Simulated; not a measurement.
## SiC: response to strain

The parent structure is SiC (space group P6_3mc, No. 186; a = 3.0941 Å, c = 10.1293 Å). Axes: x lies along a and z along c of the hexagonal cell.

Strains are applied to the cell and any free atomic positions relax.

Levels (PAW): PBE (420 eV, no SOC); r2SCAN (500 eV, scalar-relativistic without spin-orbit coupling); HSE06 (420 eV, scalar-relativistic without spin-orbit coupling); PBE+SOC (420 eV, noncollinear with spin-orbit coupling).

Band gaps by level, all at the geometries relaxed with PBE:

```
case                             PBE   r2SCAN    HSE06  PBE+SOC
---------------------------  -------  -------  -------  -------
base                         2.22 eV  2.59 eV  3.13 eV  2.22 eV
isotropic strain −1.75 %     2.23 eV        …        …  2.23 eV
isotropic strain +0.29 %     2.22 eV  2.59 eV  3.13 eV  2.22 eV
tensor shear ε_yz = −0.20 %  2.22 eV  2.59 eV  3.13 eV  2.22 eV
```

Problem. Complete the table.

Solution. 
- isotropic strain −1.75 %, r2SCAN: 2.61 eV
- isotropic strain −1.75 %, HSE06: 3.16 eV

Single points use the geometry relaxed with PBE. HSE06 was sampled on its mesh, a few special points and the semilocal edge points, so its gap is an upper bound. The spin-orbit shifts are approximate. No phonon test of stability was made.
